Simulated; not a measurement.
Functionals compared on the (115) surface of germanium (in the relaxation 2 Ge–Ge bonds formed), unpaired: 0 pairs of surface atoms bonded, no caps (bottom of the slab: unlike the top, 2 pairs of surface atoms bonded, H on every dangling bond left, free), in the program (plane waves, PAW). The structure was relaxed with PBE; the other rows are single points on it. Cutoff 420 eV (500 eV for r2SCAN).

Slab: 46 atoms, 12.3 Å thick at the start with caps and adatoms (thin: gaps and levels are the slab's own); k 4x3x1, smearing 0.025 eV, dipole-corrected; 8 atoms held, the rest relaxed; no symmetry held; no spin, no spin-orbit, no U. In PBE it lies 0.15 eV a 1x1 cell over the lowest computed structure of the same composition (2 pairs of surface atoms bonded, no caps). These notes are the PBE run's.

| functional | gap of the slab on its k-mesh (eV) | highest filled level below the top vacuum level (eV) | rough cost of the single point |
|---|---|---|---|
| PBE | 0.32 | 4.71 | – |
| r2SCAN | 0.44 | 4.92 | around 27 core-minutes (rough) |

The program is an electronic-structure code.
